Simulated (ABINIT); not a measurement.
# A self-consistent single point of AuAl2 (P1, 3 atoms in the cell) with ABINIT

Method: PBE, norm-conserving pseudopotentials (PseudoDojo nc-sr-05 PBE standard) (plane waves; ABINIT).

Input as run:

```
# AuAl2, PseudoDojo nc-sr-05 PBE standard
pp_dirpath "./"
pseudos "Al.upf, Au.upf"
acell 3*1.0 Angstrom
rprim
         0.0000000000    3.0000000000    3.0000000000
         3.0000000000    0.0000000000    3.0000000000
         3.0000000000    3.0000000000    0.0000000000
natom 3
ntypat 2
znucl 13 79
typat 1 1 2
xred
         0.2570100000    0.2458900000    0.2432150000
         0.7518040000    0.7453930000    0.7520820000
         0.9911860000    0.0087170000    0.0047030000
ecut 38 Ha
occopt 7
tsmear 0.00367493
nband 18
kptopt 1
ngkpt 8 8 8
nshiftk 1
shiftk 0 0 0
nstep 80
tolvrs 1.0e-10
prtwf 0
prtden 0
enunit 2
```

Log, with long lists cut:

```
 Symmetries : space group P1 (#  1); Bravais aP (primitive triclinic)

 -outvars: echo values of preprocessed input variables --------
            acell      1.8897261329E+00  1.8897261329E+00  1.8897261329E+00 Bohr
             ecut      3.80000000E+01 Hartree
           enunit           2
              ixc     -101130
         kptrlatt        8    0    0      0    8    0      0    0    8
          kptrlen      6.41394318E+01
            natom           3
            nband          18
            ngfft          48      48      48
             nkpt         260
            nstep          80
             nsym           1
           ntypat           2
           occopt           7
            rprim      0.0000000000E+00  3.0000000000E+00  3.0000000000E+00
                       3.0000000000E+00  0.0000000000E+00  3.0000000000E+00
                       3.0000000000E+00  3.0000000000E+00  0.0000000000E+00
          spgroup           1
           tolvrs      1.00000000E-10
           tsmear      3.67493000E-03 Hartree
            typat      1  1  2
             xred      2.5701000000E-01  2.4589000000E-01  2.4321500000E-01
                       7.5180400000E-01  7.4539300000E-01  7.5208200000E-01
                       9.9118600000E-01  8.7170000000E-03  4.7030000000E-03
            znucl       13.00000   79.00000

== DATASET  1 ==================================================================

 Real(R)+Recip(G) space primitive vectors, cartesian coordinates (Bohr,Bohr^-1):
 R(1)=  0.0000000  5.6691784  5.6691784  G(1)= -0.0881962  0.0881962  0.0881962
 R(2)=  5.6691784  0.0000000  5.6691784  G(2)=  0.0881962 -0.0881962  0.0881962
 R(3)=  5.6691784  5.6691784  0.0000000  G(3)=  0.0881962  0.0881962 -0.0881962
 Unit cell volume ucvol=  3.6441007E+02 bohr^3
 Angles (23,13,12)=  6.00000000E+01  6.00000000E+01  6.00000000E+01 degrees

 getcut: wavevector=  0.0000  0.0000  0.0000  ngfft=  48  48  48
         ecut(hartree)=     38.000   => boxcut(ratio)=   2.15749

12 -101130 2 -1 1876                          pspcod,pspxc,lmax,lloc,mmax
     nproj     2     2     2     0

12 -101130 3 -1 1356                          pspcod,pspxc,lmax,lloc,mmax
     nproj     2     2     2     1

   1.00993399E+03                                ecore*ucvol(ha*bohr**3)

_setup2: Arith. and geom. avg. npw (full set) are    4074.963    4074.950

--- !BeginCycle
solver: {iscf: 7, nstep: 80, nline: 4, wfoptalg: 0, }
tolerances: {tolvrs: 1.00E-10, }
...

     iter   Etot(hartree)      deltaE(h)  residm     vres2
 ETOT  1  -152.64663480971    -1.526E+02 1.131E-01 8.244E+02
 ETOT  2  -152.75012590342    -1.035E-01 3.525E-02 9.873E+02
 ETOT  3  -152.88155584021    -1.314E-01 4.518E-03 3.635E+00
 ETOT  4  -152.88191246769    -3.566E-04 3.202E-03 3.854E-01
 ETOT  5  -152.88194798361    -3.552E-05 3.547E-03 1.469E-02
 ETOT  6  -152.88194881031    -8.267E-07 2.321E-03 2.047E-03
 ETOT  7  -152.88194899166    -1.814E-07 8.779E-04 5.257E-05
 ETOT  8  -152.88194899629    -4.628E-09 1.377E-03 9.967E-07
 ETOT  9  -152.88194899647    -1.796E-10 4.734E-04 1.147E-07
 ETOT 10  -152.88194899649    -1.467E-11 5.875E-04 6.039E-10
 ETOT 11  -152.88194899648     8.811E-13 2.153E-04 1.084E-11

 At SCF step   11       vres2   =  1.08E-11 < tolvrs=  1.00E-10 =>converged.

 Cartesian components of stress tensor (hartree/bohr^3)
  sigma(1 1)= -1.07367926E-04  sigma(3 2)= -1.86297372E-05
  sigma(2 2)= -1.12831560E-04  sigma(3 1)= -7.87249660E-06
  sigma(3 3)= -1.13439353E-04  sigma(2 1)=  1.60859599E-05

 ----iterations are completed or convergence reached----

 reduced coordinates (array xred) for    3 atoms
       0.257010000000      0.245890000000      0.243215000000
       0.751804000000      0.745393000000      0.752082000000
       0.991186000000      0.008717000000      0.004703000000
 cartesian forces (eV/Angstrom) at end:
    1      0.33774118367625    -0.05424915756259    -0.07205950942488
    2      0.17936958189606    -0.12030380189539     0.07094326323893
    3     -0.51711076557231     0.17455295945798     0.00111624618595
 frms,max,avg= 2.2894870E-01 5.1711077E-01   1.261E-07  1.037E-07  2.168E-08 e/A
 length scales=  1.889726132886  1.889726132886  1.889726132886 bohr
              =  1.000000000000  1.000000000000  1.000000000000 angstroms
 Fermi (or HOMO) energy (hartree) =   0.30352   Average Vxc (hartree)=  -0.39091
 Eigenvalues (hartree) for nkpt= 260  k points:
 kpt#   1, nband= 18, wtk=  0.00195, kpt=  0.0000  0.0000  0.0000 (reduced coord)
  -3.64064   -1.85136   -1.85121   -1.85090   -0.08453    0.06046    0.06069    0.06164
   0.09619    0.09631    0.38563    0.41022    0.41137    0.41340    0.44724    0.44780
   0.44823    0.51326
      occupation numbers for kpt#   1
   2.00000    2.00000    2.00000    2.00000    2.00000    2.00000    2.00000    2.00000
   2.00000    2.00000    0.00000    0.00000    0.00000    0.00000    0.00000    0.00000
   0.00000    0.00000
 prteigrs : prtvol=0 or 1, do not print more k-points.

 Fermi (or HOMO) energy (eV) =   8.25931   Average Vxc (eV)= -10.63728
 Eigenvalues (   eV  ) for nkpt= 260  k points:
 kpt#   1, nband= 18, wtk=  0.00195, kpt=  0.0000  0.0000  0.0000 (reduced coord)
 -99.06674  -50.37804  -50.37391  -50.36550   -2.30005    1.64519    1.65143    1.67741
   2.61736    2.62066   10.49355   11.16255   11.19401   11.24930   12.16998   12.18525
  12.19690   13.96644
 prteigrs : prtvol=0 or 1, do not print more k-points.

--- !EnergyTerms
comment             : Components of total free energy in Hartree
kinetic             :  4.39336390169898E+01
hartree             :  4.62101651527387E+01
xc                  : -2.82178569412464E+01
Ewald energy        : -8.55453217416089E+01
psp_core            :  2.77142176443930E+00
local_psp           : -1.35349336439150E+02
non_local_psp       :  3.31555022161467E+00
internal            : -1.52881738966222E+02
'-kT*entropy'       : -2.10030262022999E-04
total_energy        : -1.52881948996484E+02
total_energy_eV     : -4.16012939940828E+03
band_energy         : -1.65476210853738E+01
...

-Cartesian components of stress tensor (GPa)         [Pressure=  3.2720E+00 GPa]
- sigma(1 1)= -3.15887290E+00  sigma(3 2)= -5.48105700E-01
- sigma(2 2)= -3.31961855E+00  sigma(3 1)= -2.31616808E-01
- sigma(3 3)= -3.33750043E+00  sigma(2 1)=  4.73265199E-01

 Calculation completed.
```

The run converged in 11 iterations.

The starting cell has typed, rounded lattice constants, without a prior relaxation at this level. Its atoms were displaced at random from the sites of space group no. 225. With a pressure of about 3 GPa the cell is away from its equilibrium volume at this level.

Cost on one core of a shared machine: roughly 8 min.
